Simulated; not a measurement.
## Point defect Be vacancy (V_Be) in BeS (F-43m)

Calculation: PBE, PAW (plane waves to 420 eV). A supercell of 64 sites (2×2×2 repeats of a cell of 8 atoms) was used; the energies come from a 2×2×2 shifted sampling of its zone. Site at the start: the Be site. Energies of charged states are corrected for periodic images (point charge plus alignment at distant sites). Dielectric constants: PBE linear response of the host. Host gap at this level: 3.15 eV. These values are not converged in cell size to better than tenths of an eV. The semilocal functional narrows the gap, so deep levels can fall outside it. Spin–orbit coupling is left out. Each state is the lowest found from its start.

Formation energies E_f are given with the Fermi level at the valence-band maximum. Chemical conditions: Be-rich (Δμ(Be) = 0.00 eV; only phases computed here count, gases as isolated molecules at 0 K); S-rich (Δμ(Be) = -2.15 eV; only phases computed here count, gases as isolated molecules at 0 K). Reference phases: Be: hcp Be.

Charges with a result: +1, 0, −1, −2. Others weren't obtained, and one of them could lie lower, also by skipping a charge.

```csv
charge,moment (μB),largest move off a lattice site (Å),image correction with alignment (eV),"E_f, Be-rich (eV)","E_f, S-rich (eV)",above the lowest spin state (eV)
+1*,1.0,0.12,–,–,–,0.00
+1*,1.0,0.12,–,–,–,0.00
0†,2.0,0.07,0.00,4.71,2.56,0.00
0†,not spin-polarised,0.07,0.00,4.86,2.70,0.14
−1†,1.0,0.05,0.41,–,–,0.00
−1†,1.0,0.05,0.41,–,–,0.00
−2,not spin-polarised,0.07,1.26,6.44,4.28,0.00
```

* At this level the carrier isn't localised at the defect: at charge +1 holes occupy the valence band. Such a state is shallow or no state of the defect, and this cell gives it no level.

† Not settled in this cell, so no level is given: charge 0: a level filled in part; charge −1: a level filled in part.

Starting moments that weren't kept: charge +1 began with 3 μB and ended with 1.0; charge −1 began with 3 μB and ended with 1.0.

Flagged in the runs: a doubtful potential alignment.

All states together cost very roughly 2.2 core-hours.
